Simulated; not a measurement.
Ge (diamond structure), cut as sphere centred on an atom, 29 Ge atoms under an ending of 24 H atoms, 1.10 nm across, dimers on {100} faces

The numbers are results of PBE (plane waves to 420 eV, PAW), not measurements.

k-points: zone centre alone; occupations: Fermi-Dirac, 0.020 eV; spin polarisation not allowed. No spin-orbit coupling.

 The relaxation kept the symmetry of its start, so a lower minimum of less symmetry isn't excluded.

Levels round the gap, from the highest filled one. The participation number counts the atoms that a level spreads over, the last column its weight on the outer atoms and the ending.

```json
[
 {"level": "filled, level 208", "E (eV)": "-0.26", "participation number": "26", "weight": "0.63"},
 {"level": "filled, level 209", "E (eV)": "-0.26", "participation number": "26", "weight": "0.63"},
 {"level": "filled, level 210", "E (eV)": "-0.26", "participation number": "26", "weight": "0.63"},
 {"level": "filled, level 211", "E (eV)": "-0.20", "participation number": "38", "weight": "0.81"},
 {"level": "filled, level 212", "E (eV)": "-0.20", "participation number": "38", "weight": "0.81"},
 {"level": "filled, level 213", "E (eV)": "0.00", "participation number": "30", "weight": "0.78"},
 {"level": "filled, level 214", "E (eV)": "0.00", "participation number": "30", "weight": "0.78"},
 {"level": "filled, level 215", "E (eV)": "0.00", "participation number": "30", "weight": "0.78"},
 {"level": "empty, level 216", "E (eV)": "2.19", "participation number": "39", "weight": "0.97"},
 {"level": "empty, level 217", "E (eV)": "2.19", "participation number": "39", "weight": "0.97"},
 {"level": "empty, level 218", "E (eV)": "2.19", "participation number": "39", "weight": "0.97"},
 {"level": "empty, level 219", "E (eV)": "2.99", "participation number": "39", "weight": "0.98"},
 {"level": "empty, level 220", "E (eV)": "2.99", "participation number": "39", "weight": "0.98"},
 {"level": "empty, level 221", "E (eV)": "2.99", "participation number": "39", "weight": "0.98"},
 {"level": "empty, level 222", "E (eV)": "2.99", "participation number": "19", "weight": "0.56"},
 {"level": "empty, level 223", "E (eV)": "3.25", "participation number": "37", "weight": "0.99"}
]
```
